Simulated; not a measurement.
Starting geometry of a relaxation of a model of amorphous Hf$_{10}$Al$_{10}$O$_{35}$, as a machine-learned potential (CHGNet) and a short ab initio anneal left it, thermal displacements included (the thermostat lags, so the frame can be far hotter than the set 300 K). It is a model cell: composition and starting density were chosen by hand, and all elements were melted together.

```yaml
crystal:
  lattice:
    - [8.71032, 0.00000, 0.00000]
    - [0.00000, 8.71032, 0.00000]
    - [0.00000, 0.00000, 8.71032]
  atoms:
    - { symbol: Hf, position: [0.27874, 0.09335, 0.37215] }
    - { symbol: Hf, position: [0.57765, 0.87813, 0.52537] }
    - { symbol: Hf, position: [0.40565, 0.51675, 0.39848] }
    - { symbol: Hf, position: [0.78852, 0.46724, 0.52331] }
    - { symbol: Hf, position: [0.08551, 0.40422, 0.19840] }
    - { symbol: Hf, position: [0.04464, 0.77096, 0.43339] }
    - { symbol: Hf, position: [0.13501, 0.42213, 0.79390] }
    - { symbol: Hf, position: [0.79243, 0.05677, 0.26740] }
    - { symbol: Hf, position: [0.93620, 0.13994, 0.60244] }
    - { symbol: Hf, position: [0.55341, 0.57236, 0.78588] }
    - { symbol: Al, position: [0.54587, 0.17981, 0.72619] }
    - { symbol: Al, position: [0.46505, 0.91861, 0.95278] }
    - { symbol: Al, position: [0.49648, 0.20871, 0.04517] }
    - { symbol: Al, position: [0.82361, 0.98968, 0.91400] }
    - { symbol: Al, position: [0.25002, 0.73413, 0.10405] }
    - { symbol: Al, position: [0.11058, 0.10131, 0.01032] }
    - { symbol: Al, position: [0.07474, 0.83150, 0.79316] }
    - { symbol: Al, position: [0.63332, 0.78843, 0.15409] }
    - { symbol: Al, position: [0.67212, 0.43596, 0.10327] }
    - { symbol: Al, position: [0.89998, 0.67568, 0.04078] }
    - { symbol: O, position: [0.52664, 0.82957, 0.78055] }
    - { symbol: O, position: [0.69894, 0.65099, 0.01941] }
    - { symbol: O, position: [0.59140, 0.91675, 0.30219] }
    - { symbol: O, position: [0.65987, 0.65114, 0.59044] }
    - { symbol: O, position: [0.85568, 0.94837, 0.48447] }
    - { symbol: O, position: [0.32044, 0.10274, 0.13064] }
    - { symbol: O, position: [0.06541, 0.16372, 0.31900] }
    - { symbol: O, position: [0.65224, 0.94950, 0.05010] }
    - { symbol: O, position: [0.18929, 0.85473, 0.26707] }
    - { symbol: O, position: [0.29559, 0.32358, 0.35020] }
    - { symbol: O, position: [0.09768, 0.63657, 0.01368] }
    - { symbol: O, position: [0.91692, 0.07548, 0.08454] }
    - { symbol: O, position: [0.42694, 0.72322, 0.46295] }
    - { symbol: O, position: [0.29357, 0.56965, 0.21849] }
    - { symbol: O, position: [0.88681, 0.47011, 0.10028] }
    - { symbol: O, position: [0.14543, 0.29672, 0.97964] }
    - { symbol: O, position: [0.89862, 0.80238, 0.86825] }
    - { symbol: O, position: [0.86015, 0.78202, 0.19891] }
    - { symbol: O, position: [0.90775, 0.40416, 0.71208] }
    - { symbol: O, position: [0.13166, 0.96806, 0.54622] }
    - { symbol: O, position: [0.00946, 0.05110, 0.81432] }
    - { symbol: O, position: [0.15250, 0.26301, 0.62712] }
    - { symbol: O, position: [0.73996, 0.12977, 0.75766] }
    - { symbol: O, position: [0.44831, 0.10676, 0.87389] }
    - { symbol: O, position: [0.32205, 0.54081, 0.75301] }
    - { symbol: O, position: [0.23061, 0.88764, 0.93366] }
    - { symbol: O, position: [0.48465, 0.08936, 0.53749] }
    - { symbol: O, position: [0.61139, 0.52193, 0.30298] }
    - { symbol: O, position: [0.57669, 0.38062, 0.63013] }
    - { symbol: O, position: [0.67078, 0.24104, 0.16060] }
    - { symbol: O, position: [0.00817, 0.52700, 0.39309] }
    - { symbol: O, position: [0.06535, 0.68619, 0.64058] }
    - { symbol: O, position: [0.44730, 0.75461, 0.04802] }
    - { symbol: O, position: [0.81028, 0.25382, 0.43994] }
    - { symbol: O, position: [0.54986, 0.37352, 0.94188] }
```

All values below come from PBE, scalar-relativistic without spin-orbit coupling (plane waves to 420 eV, PAW). Sampling: one k-point at (1/4, 1/4, 1/4); Fermi-Dirac width 0.02 eV; no spin polarisation. The cell may change its shape at fixed volume.

Bonds are counted up to Hf-Hf 3.34 Å, Hf-Al 3.00 Å, Hf-O 2.60 Å, Al-Al 2.66 Å, Al-O 2.20 Å, O-O 1.58 Å. Two cations that share two anions don't count as bonded, nor two that share one unless they lie closer than Hf-Hf 3.25 Å, Hf-Al 2.92 Å, Al-Al 2.59 Å.

### Question
What does the relaxation do?

### Answer
The energy falls by 197 meV/atom in 21 steps, and the largest force component goes from 3.99 to 0.008 eV/Å. The run converged. Stress components of up to 3.1 GPa stay. Mean coordination at one set of cut-offs (metal atoms count anions alone where O, N, F or Cl are present): Hf 5.90 to 6.30, Al 4.60 to 4.70, O 3.00 to 3.14.

### Question
How do the atoms move (Å, apart from the cell's own change and a common shift)?

### Answer

```csv
atom,dx,dy,dz
O34,-0.38,0.23,0.66
O43,0.01,-0.58,-0.41
O24,0.60,-0.09,0.32
O55,-0.46,0.36,0.28
O45,0.23,-0.18,-0.56
O33,0.50,-0.13,0.01
Hf7,-0.09,0.31,-0.40
O53,-0.03,0.16,0.48
Al11,0.16,-0.16,-0.43
O36,-0.11,0.45,-0.04
Hf2,0.41,-0.10,0.13
O50,-0.41,-0.14,-0.06
Hf3,0.03,-0.17,0.39
O39,0.03,-0.39,-0.17
O31,-0.07,-0.08,0.40
O28,0.12,-0.10,-0.38
Al13,-0.37,0.07,-0.15
Hf9,0.32,0.14,-0.17
Al16,-0.01,0.37,-0.11
Hf8,-0.02,0.35,-0.10
O35,-0.17,-0.21,0.22
O26,-0.28,0.14,-0.15
O23,0.33,0.11,0.01
Al17,0.18,0.25,-0.13
O42,0.11,0.27,-0.14
O47,-0.14,-0.25,-0.14
Hf5,0.06,0.22,0.22
O27,-0.22,0.18,0.13
O21,-0.08,-0.27,-0.15
Al12,-0.06,-0.15,-0.27
O51,-0.24,0.12,0.15
Al15,-0.04,0.18,0.24
O38,-0.09,-0.17,0.22
O48,0.00,-0.26,0.13
O46,0.16,-0.21,-0.10
Hf6,-0.26,0.09,-0.03
O29,-0.13,0.20,0.11
O41,0.23,0.10,-0.02
O22,-0.14,-0.19,-0.06
Al19,-0.11,0.00,0.21
O30,0.10,-0.08,-0.20
O52,0.10,0.02,0.21
O37,0.16,0.07,0.15
O54,-0.18,-0.12,-0.05
O32,0.07,0.10,-0.16
O44,0.12,0.03,-0.16
Hf4,-0.07,-0.09,-0.12
Al20,-0.07,-0.13,0.07
O40,0.07,0.01,0.15
Al14,0.08,-0.03,-0.13
Hf1,-0.14,-0.05,0.04
O25,0.07,-0.11,-0.04
O49,0.00,-0.12,0.01
Al18,0.10,-0.01,0.05
Hf10,0.01,0.04,0.02
```
